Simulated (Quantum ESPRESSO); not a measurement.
Worked example: self-consistent single point of Al₃Pt₂ (P-3m1, 10 atoms in the cell) in Quantum ESPRESSO

Method of the run: PBEsol, GBRV 1.5 ultrasoft (PBESOL) pseudopotentials (plane waves; Quantum ESPRESSO).

Input:

```fortran
&control
   calculation = 'scf'
   prefix = 'al3pt2'
   outdir = './tmp'
   pseudo_dir = './'
   verbosity = 'high'
   tprnfor = .true.
   tstress = .true.
/
&system
   ibrav = 0
   nat = 10
   ntyp = 2
   ecutwfc = 40
   ecutrho = 320
   occupations = 'smearing'
   smearing = 'cold'
   degauss = 0.0073499
/
&electrons
   conv_thr = 1.0d-10
   mixing_beta = 0.4
/
ATOMIC_SPECIES
Al    26.9815  al_pbesol_v1.uspp.F.UPF
Pt   195.0840  pt_pbesol_v1.4.uspp.F.UPF
CELL_PARAMETERS angstrom
   4.12998985     0.00000000     0.00000000
  -2.06499493     3.57667613     0.00000000
   0.00000000     0.00000000    11.13128000
ATOMIC_POSITIONS angstrom
Al    0.00000000    2.38445075    3.71695702
Al    2.06499493    1.19222538    7.41432298
Al    0.00000000    0.00000000    5.56564000
Al    0.00000000    0.00000000    0.00000000
Al    0.00000000    0.00000000    8.60670570
Al    0.00000000    0.00000000    2.52457430
Pt    0.00000000    2.38445075    6.54252113
Pt    2.06499493    1.19222538    4.58875887
Pt    0.00000000    2.38445075    1.14707840
Pt    2.06499493    1.19222538    9.98420160
K_POINTS automatic
5 5 2  0 0 0
```

Output, abridged:

```
     Message from routine setup:
     using ibrav=0 with symmetry is DISCOURAGED, use correct ibrav instead
     G-vector sticks info
     --------------------
     sticks:   dense  smooth     PW     G-vecs:    dense   smooth      PW
     Sum        1345     673    199               107207    37981    6027

     bravais-lattice index     =            0
     lattice parameter (alat)  =       7.8045  a.u.
     unit-cell volume          =    1109.6099 (a.u.)^3
     number of atoms/cell      =           10
     number of atomic types    =            2
     number of electrons       =        82.00
     number of Kohn-Sham states=           49
     kinetic-energy cutoff     =      40.0000  Ry
     charge density cutoff     =     320.0000  Ry
     scf convergence threshold =      1.0E-10
     mixing beta               =       0.4000
     number of iterations used =            8  plain     mixing
     Exchange-correlation= SLA  PW   PSX  PSC
                           (   1   4  10   8   0   0   0)

     crystal axes: (cart. coord. in units of alat)
               a(1) = (   1.000000   0.000000   0.000000 )
               a(2) = (  -0.500000   0.866025   0.000000 )
               a(3) = (   0.000000   0.000000   2.695232 )

     reciprocal axes: (cart. coord. in units 2 pi/alat)
               b(1) = (  1.000000  0.577350 -0.000000 )
               b(2) = (  0.000000  1.154701  0.000000 )
               b(3) = (  0.000000 -0.000000  0.371026 )

     ./al_pbesol_v1.uspp.F.UPF
     Pseudo is Ultrasoft + core correction, Zval =  3.0
     Using radial grid of  893 points,  3 beta functions with:
     Q(r) pseudized with  8 coefficients,  rinner =    0.900   0.900   0.900
                                                       0.900   0.900

     ./pt_pbesol_v1.4.uspp.F.UPF
     Pseudo is Ultrasoft + core correction, Zval = 16.0
     Using radial grid of  985 points,  6 beta functions with:
   [... lines left out ...]
        10        Pt     tau(  10) = (  0.6666667  0.3333333  0.8969500  )

     number of k points=    10  Marzari-Vanderbilt smearing, width (Ry)=  0.0073
                       cart. coord. in units 2pi/alat
        k(    1) = (   0.0000000   0.0000000   0.0000000), wk =   0.0400000
        k(    2) = (   0.0000000   0.0000000  -0.1855128), wk =   0.0400000
        k(    3) = (   0.0000000   0.2309401   0.0000000), wk =   0.2400000
        k(    4) = (   0.0000000   0.2309401  -0.1855128), wk =   0.2400000
        k(    5) = (   0.0000000   0.4618802   0.0000000), wk =   0.2400000
        k(    6) = (   0.0000000   0.4618802  -0.1855128), wk =   0.2400000
        k(    7) = (   0.2000000   0.3464102   0.0000000), wk =   0.2400000
        k(    8) = (   0.2000000   0.3464102  -0.1855128), wk =   0.2400000
        k(    9) = (   0.2000000   0.5773503   0.0000000), wk =   0.2400000
        k(   10) = (   0.2000000   0.5773503  -0.1855128), wk =   0.2400000

     Dense  grid:   107207 G-vectors     FFT dimensions: (  45,  45, 120)

     Smooth grid:    37981 G-vectors     FFT dimensions: (  32,  32,  90)

     Initial potential from superposition of free atoms

     starting charge      79.9858, renormalised to      82.0000

     negative rho (up, down):  7.502E-01 0.000E+00
     Self-consistent Calculation

     iteration #  1     ecut=    40.00 Ry     beta= 0.40
     Davidson diagonalization with overlap

---- Real-time Memory Report at c_bands before calling an iterative solver
           383 MiB given to the printing process from OS
           107 MiB allocation reported by mallinfo(arena+hblkhd)
------------------
     ethr =  1.00E-02,  avg # of iterations =  2.7

     negative rho (up, down):  6.975E-01 0.000E+00

     total energy              =    -878.89485266 Ry
     estimated scf accuracy    <      10.39590741 Ry

     iteration #  2     ecut=    40.00 Ry     beta= 0.40
     Davidson diagonalization with overlap

---- Real-time Memory Report at c_bands before calling an iterative solver
           447 MiB given to the printing process from OS
           144 MiB allocation reported by mallinfo(arena+hblkhd)
------------------
     ethr =  1.00E-02,  avg # of iterations =  2.0

     negative rho (up, down):  7.051E-01 0.000E+00

     total energy              =    -882.08853163 Ry
   [... lines left out ...]
     estimated scf accuracy    <       0.54847724 Ry

   [... 9 blocks of this kind left out ...]

     iteration # 13     ecut=    40.00 Ry     beta= 0.40
     Davidson diagonalization with overlap

---- Real-time Memory Report at c_bands before calling an iterative solver
           458 MiB given to the printing process from OS
           154 MiB allocation reported by mallinfo(arena+hblkhd)
------------------
     ethr =  2.76E-12,  avg # of iterations =  4.7

     negative rho (up, down):  6.945E-01 0.000E+00

     total energy              =    -882.62656624 Ry
     estimated scf accuracy    <          6.0E-10 Ry

     iteration # 14     ecut=    40.00 Ry     beta= 0.40
     Davidson diagonalization with overlap

---- Real-time Memory Report at c_bands before calling an iterative solver
           459 MiB given to the printing process from OS
           154 MiB allocation reported by mallinfo(arena+hblkhd)
------------------
     ethr =  7.29E-13,  avg # of iterations =  2.0

     negative rho (up, down):  6.945E-01 0.000E+00
     End of self-consistent calculation

          k = 0.0000 0.0000 0.0000 (  4741 PWs)   bands (ev):

   -40.7018 -40.7018 -40.6742 -40.6742 -40.5363 -40.4952 -40.0996 -40.0793
   -40.0457 -40.0457 -40.0366 -40.0366   1.4353   3.1766   3.5813   5.9335
     6.7175   6.7175   6.9411   7.4352   7.4352   7.7119   8.4551   8.4551
     8.5484   8.5484   8.7926   8.7926   9.6033   9.6964   9.6964   9.7187
     9.7187   9.7895   9.8123   9.8123  10.1534  13.6579  14.6999  14.7622
    14.7622  14.9307  14.9307  15.1034  15.2340  15.2340  15.7906  15.7906
    15.8711

     occupation numbers
     1.0000   1.0000   1.0000   1.0000   1.0000   1.0000   1.0000   1.0000
     1.0000   1.0000   1.0000   1.0000   1.0000   1.0000   1.0000   1.0000
     1.0000   1.0000   1.0000   1.0000   1.0000   1.0000   1.0000   1.0000
     1.0000   1.0000   1.0000   1.0000   1.0000   1.0000   1.0000   1.0000
     1.0000   1.0000   1.0000   1.0000   1.0000   0.0000   0.0000   0.0000
     0.0000   0.0000   0.0000   0.0000   0.0000   0.0000   0.0000   0.0000
     0.0000

          k = 0.0000 0.0000-0.1855 (  4710 PWs)   bands (ev):

   -40.7018 -40.7018 -40.6741 -40.6741 -40.5363 -40.4952 -40.0996 -40.0793
   -40.0457 -40.0457 -40.0366 -40.0366   1.4716   2.7754   4.4466   5.0953
     6.7157   6.7157   7.2729   7.4390   7.4390   7.6466   8.4348   8.4348
     8.6649   8.6649   8.6940   8.6940   9.5352   9.5352   9.5852   9.6315
     9.8447   9.8447   9.8574   9.8574  11.4147  11.7874  14.6528  14.7203
    14.7203  14.9023  14.9023  15.2804  15.2804  15.4383  15.7894  15.7894
    16.8276

     occupation numbers
     1.0000   1.0000   1.0000   1.0000   1.0000   1.0000   1.0000   1.0000
     1.0000   1.0000   1.0000   1.0000   1.0000   1.0000   1.0000   1.0000
     1.0000   1.0000   1.0000   1.0000   1.0000   1.0000   1.0000   1.0000
     1.0000   1.0000   1.0000   1.0000   1.0000   1.0000   1.0000   1.0000
     1.0000   1.0000   1.0000   1.0000   1.0000   1.0000   0.0000   0.0000
     0.0000   0.0000   0.0000   0.0000   0.0000   0.0000   0.0000   0.0000
     0.0000

   [... 8 blocks of this kind left out ...]

     the Fermi energy is    12.7513 ev

   [... lines left out ...]
!    total energy              =    -882.62656624 Ry
   [... lines left out ...]
     ewald contribution        =    -521.55981461 Ry

     convergence has been achieved in  14 iterations

     negative rho (up, down):  6.945E-01 0.000E+00

     Forces acting on atoms (cartesian axes, Ry/au):

     atom    1 type  1   force =    -0.00000000    0.00000000   -0.00036240
     atom    2 type  1   force =    -0.00000000   -0.00000000    0.00036240
     atom    3 type  1   force =    -0.00000000    0.00000000    0.00000000
     atom    4 type  1   force =     0.00000000   -0.00000000    0.00000000
     atom    5 type  1   force =     0.00000000    0.00000000    0.00497957
     atom    6 type  1   force =    -0.00000000   -0.00000000   -0.00497957
     atom    7 type  2   force =     0.00000000    0.00000000   -0.01003679
     atom    8 type  2   force =     0.00000000    0.00000000    0.01003679
     atom    9 type  2   force =     0.00000000    0.00000000   -0.00019717
     atom   10 type  2   force =     0.00000000    0.00000000    0.00019717

     Total force =     0.015856     Total SCF correction =     0.000027

     negative rho (up, down):  6.945E-01 0.000E+00
          total   stress  (Ry/bohr**3)                   (kbar)     P=      -43.96
  -0.00034119  -0.00000000   0.00000000          -50.19       -0.00        0.00
  -0.00000000  -0.00034119   0.00000000           -0.00      -50.19        0.00
   0.00000000   0.00000000  -0.00021421            0.00        0.00      -31.51

   JOB DONE.
```

The run converged in 14 iterations.

The starting cell comes from a database of computed structures (which also holds hypothetical and non-ambient phases and stackings), without a prior relaxation at this level. Spin polarisation is off. With a pressure of about -4 GPa the cell is away from its equilibrium volume at this level.

Cost on one core of a shared machine: roughly 70 s.
